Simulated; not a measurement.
Terminations of the (11-1) face of monoclinic HfO2 against the chemical potential of O. Δμ(O) runs from -5.19 eV (Hf-rich) to 0 (O-rich), a span set by the bulk's formation energy; reservoirs: hcp Hf, ½ O2(g). Values are surface energies in J/m², without vibrational terms. Labels give the top and bottom planes; other terminations than these are not in the comparison.

Method: PBE (plane waves to 420 eV, PAW).

```json
[
 {"Δμ(O) (eV)": "-5.19", "O / O (stoichiometric)": "1.01", "2 O / 2 O (excess 1 Hf)": "1.44", "O / O (excess 2 O)": "3.36"},
 {"Δμ(O) (eV)": "-4.15", "O / O (stoichiometric)": "1.01", "2 O / 2 O (excess 1 Hf)": "1.81", "O / O (excess 2 O)": "2.98"},
 {"Δμ(O) (eV)": "-3.11", "O / O (stoichiometric)": "1.01", "2 O / 2 O (excess 1 Hf)": "2.18", "O / O (excess 2 O)": "2.61"},
 {"Δμ(O) (eV)": "-2.08", "O / O (stoichiometric)": "1.01", "2 O / 2 O (excess 1 Hf)": "2.56", "O / O (excess 2 O)": "2.24"},
 {"Δμ(O) (eV)": "-1.04", "O / O (stoichiometric)": "1.01", "2 O / 2 O (excess 1 Hf)": "2.93", "O / O (excess 2 O)": "1.87"},
 {"Δμ(O) (eV)": "0.00", "O / O (stoichiometric)": "1.01", "2 O / 2 O (excess 1 Hf)": "3.30", "O / O (excess 2 O)": "1.49"}
]
```
